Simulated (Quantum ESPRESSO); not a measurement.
Checking a run of Quantum ESPRESSO on ZrO2 (Pca2_1, 12 atoms in the cell). The aim is a self-consistent single point with DFT, PBE, plane waves, GBRV 1.5 ultrasoft (PBE) pseudopotentials.

Cell that was meant: a = 5.1688 Å, b = 4.9646 Å, c = 4.9904 Å, α = 90.00°, β = 90.00°, γ = 90.00°.

Part of the input:

```fortran
    ibrav = 0,
    nat = 12,
    ntyp = 2,
    ecutwfc = 8,
    ecutrho = 64,
    occupations = 'fixed',
    nbnd = 52,
/
```

Log, with long lists cut:

```
     Message from routine setup:
     using ibrav=0 with symmetry is DISCOURAGED, use correct ibrav instead
     G-vector sticks info
   [... lines left out ...]
        k(    6) = (   0.3333333   0.0000000   0.3452451), wk =   0.2962963
        k(    7) = (   0.3333333   0.3470439   0.0000000), wk =   0.2962963
        k(    8) = (   0.3333333   0.3470439   0.3452451), wk =   0.5925926

     Dense  grid:     7415 G-vectors     FFT dimensions: (  30,  24,  30)

     Smooth grid:     2621 G-vectors     FFT dimensions: (  18,  18,  18)

     Initial potential from superposition of free atoms

     starting charge      95.9914, renormalised to      96.0000

     negative rho (up, down):  2.392E-01 0.000E+00
     Self-consistent Calculation

     iteration #  1     ecut=     8.00 Ry     beta= 0.30

---- Real-time Memory Report at c_bands before calling an iterative solver
            64 MiB given to the printing process from OS
            23 MiB allocation reported by mallinfo(arena+hblkhd)
------------------

     negative rho (up, down):  2.191E-01 0.000E+00

     total energy              =    -618.39531411 Ry
     estimated scf accuracy    <      14.32078897 Ry

     iteration #  2     ecut=     8.00 Ry     beta= 0.30

   [... lines left out ...]
            37 MiB allocation reported by mallinfo(arena+hblkhd)
------------------

     negative rho (up, down):  1.972E-01 0.000E+00

     total energy              =    -616.24222805 Ry
     estimated scf accuracy    <          2.0E-10 Ry

     iteration # 21     ecut=     8.00 Ry     beta= 0.30

---- Real-time Memory Report at c_bands before calling an iterative solver
            70 MiB given to the printing process from OS
            37 MiB allocation reported by mallinfo(arena+hblkhd)
------------------

     negative rho (up, down):  1.971E-01 0.000E+00
     End of self-consistent calculation

     highest occupied, lowest unoccupied level (ev):    15.9885   18.8739

!    total energy              =    -616.24222812 Ry
     estimated scf accuracy    <          1.0E-12 Ry

     convergence has been achieved in  21 iterations

     negative rho (up, down):  1.971E-01 0.000E+00

     Forces acting on atoms (cartesian axes, Ry/au):

     atom    1 type  1   force =    -0.06862444    0.06680473   -0.03246963
     atom    2 type  1   force =     0.06862444   -0.06680473   -0.03246963
     atom    3 type  1   force =     0.06862444    0.06680473   -0.03246963
     atom    4 type  1   force =    -0.06862444   -0.06680473   -0.03246963
     atom    5 type  2   force =    -0.08333145   -0.08455813   -0.03442913
   [... lines left out ...]
     Total force =     0.417012     Total SCF correction =     0.000006
   [... lines left out ...]

     negative rho (up, down):  1.971E-01 0.000E+00
          total   stress  (Ry/bohr**3)                   (kbar)     P=    -8340.99
  -0.05676018   0.00000000   0.00000000        -8349.71        0.00        0.00
   0.00000000  -0.05677335   0.00000000            0.00    -8351.65        0.00
   0.00000000   0.00000000  -0.05656920            0.00        0.00    -8321.62

   JOB DONE.
```

Problem. Is this run sound? If not, what is wrong?

Solution. The run is not sound. The fault is a basis or grid far too coarse for these potentials. The error of an incomplete plane-wave basis or grid does not cancel at such settings. To fix it, restore the cutoff that the potentials need and check convergence. The run converged in 21 iterations without an error; against the sound input the free energy rises by 46.0 eV/atom, the pressure goes from 22.16 to -834.1 GPa, the largest force goes from 0.257 to 3.447 eV/Å and the gap on the mesh goes from 4.170 to 2.885 eV.

An input that runs soundly differs in these lines (not the only fix; some lines may just follow from the change or write a value another way):
```diff
-    ecutwfc = 8,
-    ecutrho = 64,
+    ecutwfc = 40,
+    ecutrho = 320,
```

With that input, the run converged in 15 iterations: free energy E − TS -8936.2007 eV; top of the valence band (on the code's own zero) 12.21 eV; gap on the k-point mesh 4.17 eV; pressure 22.16 GPa; largest force (vector length) 0.257 eV/Å (DFT, PBE, plane waves, GBRV 1.5 ultrasoft (PBE) pseudopotentials).

On the sound input: the starting cell comes from a database of computed structures (which also holds hypothetical and non-ambient phases and stackings), without a prior relaxation at this level. Its lattice was rescaled by a random factor within 2.5 % of one. With a pressure of about 22 GPa the cell is away from its equilibrium volume at this level.
